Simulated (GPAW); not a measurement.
**Short convergence ladders for Tl (P6_3/mmc, 2 atoms in the cell)**

```
CELL_PARAMETERS angstrom
      1.72481    -2.98746     0.00000
      1.72481     2.98746     0.00000
      0.00000     0.00000     5.50344
ATOMIC_POSITIONS crystal
  Tl 0.33333 0.66667 0.25000
  Tl 0.66667 0.33333 0.75000
```

Base method: PBE, GPAW PAW datasets PBE (gpaw-data 1.0.1) (plane waves; GPAW).

Base settings: mode = pw; ecut = 550 eV; xc = PBE; kpts = 5 5 3; mesh shift (steps) = 0 0 0; occupations.name = methfessel-paxton; occupations.width = 0.1 eV; occupations.order = 0; nbands = -8; convergence.forces = 0.001 eV/Å.

The count of work is k-points × plane waves × bands × iterations; it is no time. Core times come from one kind of shared machine, to one figure; runs under 30 s give none.

**Zone-centre phonons against the cutoff**

In this ladder: symmetry.symmorphic = default; symmetry.tolerance = default; convergence.density = 1e-05 e/electron; symmetry.point_group = false; displacement = 0.02 Å.

The mesh stays at the base's, so the ladder's end is converged at best in this setting alone.

Frequencies are those of the unrelaxed cell, without the LO-TO term of polar crystals.

Only quantities that move along the ladder and can be compared are tabulated.

```csv
ecut,highest zone-centre frequency (cm⁻¹),core time / last (rough)
275 eV,108.9,0.6
330 eV,109.8,0.4
385 eV,107.3,0.4
550 eV,108.1,0.5
825 eV,108.5,1
```

Coarsest ecut that holds the highest zone-centre frequency within 1 cm⁻¹ of the last step, with all finer ones: 550 eV; the step before is off by 1.2 cm⁻¹.

**The force threshold of a relaxation**

On Tl (P-3m1, 2 atoms in the cell): one atom moved by 0.15 angstrom.

In this ladder: convergence.density = 1e-05 e/electron; optimizer = BFGS.

The mesh stays at the base's, so the ladder's end is converged at best in this setting alone.

Only quantities that move along the ladder and can be compared are tabulated.

| fmax | largest force left (eV/Å) | relaxation steps |
|---|---|---|
| 0.2 eV/Å | 0.0115 | 2 |
| 0.1 eV/Å | 0.0115 | 2 |
| 0.05 eV/Å | 0.0115 | 2 |
| 0.02 eV/Å | 0.0115 | 2 |
| 0.005 eV/Å | 0.0007 | 3 |
| 0.001 eV/Å | 0.0007 | 3 |

Coarsest fmax that holds the largest force left within 0.01 eV/Å of the last step, with all finer ones: 0.005 eV/Å; the step before is off by 0.011 eV/Å.

**The size of a vacancy's supercell**

On Tl (P6_3/mmc, 2 atoms in the cell), and larger cells.

Steps: 1 x 1 x 1 supercell, one Tl atom taken out, nothing relaxed; 2 x 1 x 1 supercell, one Tl atom taken out, nothing relaxed; and so on. The k-meshes are 5 5 3, 3 5 3, 3 3 3 and 3 3 2. Rounded to whole numbers, they don't keep one density, and in a metal on such coarse meshes the scatter can come from the mesh as well as from the cell's size.

Only quantities that move along the ladder and can be compared are tabulated.

| atoms | unrelaxed vacancy energy (eV) | count of work / last | core time / last (rough) |
|---|---|---|---|
| 2 | 0.338 | 0.030 | – |
| 4 | 0.288 | 0.27 | 0.2 |
| 8 | 0.153 | 0.33 | 0.2 |
| 16 | 0.302 | 1.0 | 1 |

Smallest size that holds the unrelaxed vacancy energy within 0.1 eV: not settled: the last two steps still differ by 0.15 eV, over half the tolerance, so the ladder does not show it.

On the base run: the starting cell has typed, rounded lattice constants, without a prior relaxation at this level. Its lattice was rescaled by up to half a per cent. In the base run, with a pressure of about 3 GPa the cell is away from its equilibrium volume at this level. Without a gap this mesh is coarse (it stands for a supercell whose shortest vector is 17 Å).
